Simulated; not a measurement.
A 47-atom cell of Ru vacancy + Au on the Ru site in hcp Ru, charge 0, off equilibrium (a step of a relaxation). Method: PBE, PAW (plane waves to 420 eV). 4×4×4 shifted k-points, no spin polarisation. The relaxation began from host sites. No random moves were made, so the site's symmetry is held.

```
47
Lattice="8.164 0.000 0.000 0.000 9.427 0.000 0.000 0.000 8.586" Properties=species:S:1:pos:R:3 pbc="T T T"
Au     0.000     3.073     3.132
Ru     1.363     0.739     3.226
Ru     1.397     3.940     1.001
Ru     0.000     1.544     5.423
Ru     0.000     3.094     7.516
Ru     1.325     0.800     7.528
Ru     1.378     3.937     5.428
Ru     0.000     6.297     1.066
Ru     0.000     7.872     3.221
Ru     1.387     5.535     3.224
Ru     1.352     8.656     1.066
Ru     0.000     6.295     5.373
Ru     0.000     7.882     7.513
Ru     1.361     5.508     7.510
Ru     1.366     8.648     5.374
Ru     2.752     1.562     1.065
Ru     2.785     3.133     3.217
Ru     4.082     0.766     3.226
Ru     4.082     3.942     1.060
Ru     2.716     1.563     5.373
Ru     2.717     3.132     7.516
Ru     4.082     0.786     7.509
Ru     4.082     3.921     5.378
Ru     2.689     6.302     1.068
Ru     2.705     7.852     3.219
Ru     4.082     5.506     3.220
Ru     4.082     8.635     1.075
Ru     2.724     6.295     5.373
Ru     2.717     7.861     7.514
Ru     4.082     5.499     7.509
Ru     4.082     8.644     5.370
Ru     5.412     1.562     1.065
Ru     5.379     3.133     3.217
Ru     6.801     0.739     3.226
Ru     6.767     3.940     1.001
Ru     5.448     1.563     5.373
Ru     5.448     3.132     7.516
Ru     6.840     0.800     7.528
Ru     6.786     3.937     5.428
Ru     5.475     6.302     1.068
Ru     5.459     7.852     3.219
Ru     6.777     5.535     3.224
Ru     6.812     8.656     1.066
Ru     5.441     6.295     5.373
Ru     5.447     7.861     7.514
Ru     6.803     5.508     7.510
Ru     6.798     8.648     5.374
```

Task: Which atoms (counted from 1) feel the largest forces, and how much energy is released by the end of this relaxation?

Result: 
| atom | Fx | Fy | Fz | size (eV/Å) |
|---|---|---|---|---|
| Ru4 | 0.00 | 0.23 | -0.41 | 0.47 |
| Ru3 | -0.22 | 0.03 | 0.37 | 0.43 |
| Ru35 | 0.22 | 0.03 | 0.37 | 0.43 |
| Ru7 | -0.24 | -0.07 | -0.33 | 0.41 |
| Ru39 | 0.24 | -0.07 | -0.33 | 0.41 |
| Ru33 | 0.36 | 0.16 | 0.07 | 0.40 |
| Ru17 | -0.36 | 0.16 | 0.07 | 0.40 |
| Ru10 | -0.23 | -0.30 | 0.04 | 0.38 |
| Ru42 | 0.23 | -0.30 | 0.04 | 0.38 |
Relaxation lowers the energy by 0.065 eV.
